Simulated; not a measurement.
## Response to strain in KMgF3

Take KMgF3 in the cubic perovskite structure (space group Pm-3m, No. 221; a = 3.991 Å) as the base. Axes: x, y, z lie along the cube axes.

Strains are applied to the cell and any free atomic positions relax; under biaxial strain the out-of-plane vector relaxes too.

Method: PBEsol (PAW, no spin-orbit coupling).

```json
[
 {"biaxial strain, plane normal [001], relaxed out of plane (%)": "-3", "band gap (eV)": "7.39"},
 {"biaxial strain, plane normal [001], relaxed out of plane (%)": "-2.4", "band gap (eV)": "?"},
 {"biaxial strain, plane normal [001], relaxed out of plane (%)": "-1.8", "band gap (eV)": "7.28"},
 {"biaxial strain, plane normal [001], relaxed out of plane (%)": "-1.2", "band gap (eV)": "7.23"},
 {"biaxial strain, plane normal [001], relaxed out of plane (%)": "-0.6", "band gap (eV)": "7.17"},
 {"biaxial strain, plane normal [001], relaxed out of plane (%)": "0", "band gap (eV)": "7.12"}
]
```

**Question.** Fit E_g = E₀ + Dε (ε in %) to the rows shown and predict the withheld row.

**Answer.** Least squares on the printed values gives E₀ = 7.12 eV, D = -90.3 meV per % of strain (largest residual 0.00 eV); this predicts 7.34 eV, and the run gives 7.34 eV, in agreement.

No phonon test of stability was made.
